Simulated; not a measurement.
Take WSi₂ (space group I4/mmm, No. 139; a = 3.2122 Å, c = 7.8065 Å; relaxed with 0.1 eV smearing) as the base. Axes: x, y, z lie along a, b, c of the conventional cell.

Level of theory: r2SCAN/PAW, spin-orbit coupling left out, earlier PAW set.

Before the change:

```
Quantity             Value
---------------  ---------
Volume per atom  13.425 Å³
```

It is then changed as follows: uniaxial stress, 0.5 GPa compression along z; all other stress components relax to zero.

Q: Predict the new volume per atom.

A: The volume per atom falls very slightly, to 13.417 Å³.

Load acts through the strain it causes; cell and atoms are relaxed under it. Stability under load was not tested beyond the relaxation. The final runs are not spin-polarised.
